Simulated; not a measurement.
An input (plane-wave PAW DFT at the PBE level (420 eV), no SOC):

Input:
```yaml
crystal:
  lattice:
    - [0, 2.5200019421, 2.4948019227]
    - [2.5200019421, 0, 2.4948019227]
    - [2.5200019421, 2.5200019421, 0]
  atoms:
    - { symbol: Pb, position: [0, 0, 0] }
basis: { ecutwfc: 420, ecutrho_ratio: 4, xc_grid: 2, fft_grid_basis: typed }
kpoints: { mp_grid: { grid: [23, 23, 23] } }
hamiltonian:
  xc: pbe
  dispersion: none
  pseudopotentials: { kind: paw }
scf: { occupations: { method: fermi_dirac, width: 0.1 }, convergence: { dr2_threshold: 0.0000000001 } }
relax: { f_tol: 0.005, max_steps: 50 }
output: { forces: true, stress: true }
checkpoint: { write: state.ck, write_every: 1000 }
```

Problem. Which symmetry and how many k-points will the program report, and about how many plane waves at Γ?

Solution. Space group I4/mmm (ITA 139) with 16 operations, k-points 936 of 12167, and 609 plane waves at Γ.

Problem. And the final pressure?

Solution. 0.41 GPa (compression positive).

The cells carry an imposed strain or load. Stability against distortions was not tested. The cell was made from Pb in the fcc (Cu type) structure (space group Fm-3m, No. 225) by this change: uniaxial strain ε_zz = −1.00 %.
